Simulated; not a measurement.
Effect of Zn on a Te site (antisite) on ZnTe

Take an 8-atom supercell of ZnTe in the zinc blende structure (space group F-43m, No. 216; a = 6.179 Å) at its relaxed geometry as the base.

Perturbation: one Te atom is replaced by Zn, atoms relaxed at fixed cell, starting from a slightly rattled geometry.

Method: PBE (PAW; 420 eV plane waves; without spin-orbit coupling). k-mesh 4×4×4 (Γ-centred); smearing 0.01 eV (Fermi–Dirac).

```csv
quantity,base,changed,shift
pressure,0.0 GPa,-0.6 GPa,-0.6 GPa
largest displacement of a host atom from its site in the perfect cell,–,0.04 Å,–
mean distance from the defect site to its nearest host atoms,268 pm,264 pm,-3.3 pm
```

Final structure:

```xyz
8
Lattice="-6.1791 0.0000 0.0000 0.0000 0.0000 6.1791 0.0000 6.1791 0.0000" Properties=species:S:1:pos:R:3 pbc="T T T"
Zn    -1.5446     4.6339     4.6316
Te    -4.6358     1.5402     4.6326
Te    -4.6309     4.6281     1.5431
Te    -1.5425     1.5393     1.5420
Zn    -0.0203    -0.0311    -0.0232
Zn    -3.0635     3.1049    -0.0270
Zn    -3.0766    -0.0138     3.1009
Zn    -0.0186     3.1042     3.1046
```

The magnetic state is the one reached from the starting moments; the real material's order can differ, and small cells can't hold many antiferromagnetic ones. The cell is small, so the values are those of an ordered compound at a high defect concentration; dilute-limit values will differ. The mesh was chosen for an insulator and is coarse for the gapless case. Starting moments died away, wholly or in part, for Zn on a Te site (antisite); another magnetic solution may exist. The defect cell is spin-polarised and ends with 0.0 μB.
